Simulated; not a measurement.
Consider the following.

```
CELL_PARAMETERS angstrom
      1.90700     1.10101     6.85402
     -1.90700     1.10101     6.85402
      0.00000    -2.20201     6.85402
ATOMIC_POSITIONS crystal
  Se 0.58857 0.58857 0.58857
  Sn 0.00000 0.00000 0.00000
  Se 0.41143 0.41143 0.41143
```

No spin polarisation.

Method: PBE-D3(BJ), PAW, cutoff 420 eV, spin-orbit coupling left out. Γ-centred 10×10×10 mesh, Fermi–Dirac width 0.05 eV.

Estimate the gap character (in this cell's own zone, which can be folded).

Indirect, k = (0.100, 0.200, 0.200) in the run's primitive reciprocal basis → k = (0.200, 0.200, -0.300) in the run's primitive reciprocal basis.

What is the computed band gap?

0.66 eV.

Whether these cells are dynamically stable was not tested. The cell was made from SnSe2 in the CdI2 type structure (space group P-3m1, No. 164; layered, stacked along the Cartesian z axis) by this change: the layers are restacked (one layer a cell, next layer shifted by a/√3 the other way, start R-3m; a/√3 is a third of the long diagonal of a hexagonal layer's cell, and shifts in brackets are in units of the in-plane vectors) and relaxed.
